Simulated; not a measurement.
CH3 on the 1x1 (111) surface of fcc Au (the real clean face reconstructs), one in a 2x2 cell, energies for each (29.9 Å²). Energies are against CH4(g) − ½ H2(g), without zero-point or thermal terms; each row is named by its start.

Calculation: PBE (plane waves to 420 eV, PAW).

Model: slab of 16 Au atoms, 7.2 Å thick at the start under the adsorbate (thin: gaps and levels are the slab's own), 6x6x1 mesh, Fermi-Dirac 0.1 eV, dipole correction, 8 atoms held, the rest relaxed; each run with such symmetry as its start has (this holds CH3 over the hollows, which need not be minima); spin-polarised, no spin-orbit, no U, no dispersion correction.

A negative adsorption energy means that the adsorbate is more stable on the surface than in its reference. Starts that drift may end in the same place. Heights count from the host atoms within 0.3 Å of the top one.

```json
[
 {"starting site": "top Au", "E_ads (eV)": "1.20", "height (Å)": "2.34", "nearest host atom (Å)": "Au 2.12", "bonded to": "Au", "Δ work function (eV)": "-0.60", "lateral drift (Å)": "0.0", "moment (μB)": "0.0"},
 {"starting site": "hollow Au-Au-Au over Au at depth 2.4 Å", "E_ads (eV)": "1.92", "height (Å)": "2.06", "nearest host atom (Å)": "Au 2.65", "bonded to": "3 Au", "Δ work function (eV)": "-0.88", "lateral drift (Å)": "0.0", "moment (μB)": "0.0"},
 {"starting site": "hollow Au-Au-Au over Au at depth 4.8 Å", "E_ads (eV)": "1.92", "height (Å)": "2.06", "nearest host atom (Å)": "Au 2.63", "bonded to": "3 Au", "Δ work function (eV)": "-0.94", "lateral drift (Å)": "0.0", "moment (μB)": "0.0"},
 {"starting site": "bridge Au-Au (span 2.9 Å)", "E_ads (eV)": "1.20", "height (Å)": "2.34", "nearest host atom (Å)": "Au 2.12", "bonded to": "Au", "Δ work function (eV)": "-0.60", "lateral drift (Å)": "1.5", "moment (μB)": "0.0"}
]
```
